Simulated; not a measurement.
Base system: Mg2Sn (space group Fm-3m, No. 225; a = 6.818 Å; relaxed with 0.1 eV smearing). Axes: x, y, z lie along the cube axes.

Computed with PBE (plane waves to 420 eV, PAW, scalar-relativistic without spin-orbit coupling).

Strains are applied to the cell and any free atomic positions relax; under biaxial strain the out-of-plane vector relaxes too.

One change was made to it. Results:

```csv
quantity,base,after
"pressure (mean of the normal stresses, compression positive)",0.0 GPa,-0.5 GPa
energy relative to the base (free energy F),0 meV/atom,+1.2 meV/atom
```

Q: Which change produced these results?
(A) biaxial strain −2.50 %, plane normal [001], relaxed out of plane
(B) biaxial strain +3.00 %, plane normal [001], relaxed out of plane
(C) biaxial strain +1.00 %, plane normal [001], relaxed out of plane
(D) biaxial strain +2.50 %, plane normal [001], relaxed out of plane
(E) biaxial strain +2.00 %, plane normal [001], relaxed out of plane

A: C, biaxial strain +1.00 %, plane normal [001], relaxed out of plane. For comparison, the energy relative to the base in the other runs: biaxial strain +2.00 %, plane normal [001], relaxed out of plane gives +4.8 meV/atom; biaxial strain −2.50 %, plane normal [001], relaxed out of plane gives +8.5 meV/atom; biaxial strain +2.50 %, plane normal [001], relaxed out of plane gives +7.3 meV/atom; biaxial strain +3.00 %, plane normal [001], relaxed out of plane gives +10 meV/atom.

No phonon test of stability was made.

The program is an electronic-structure code.
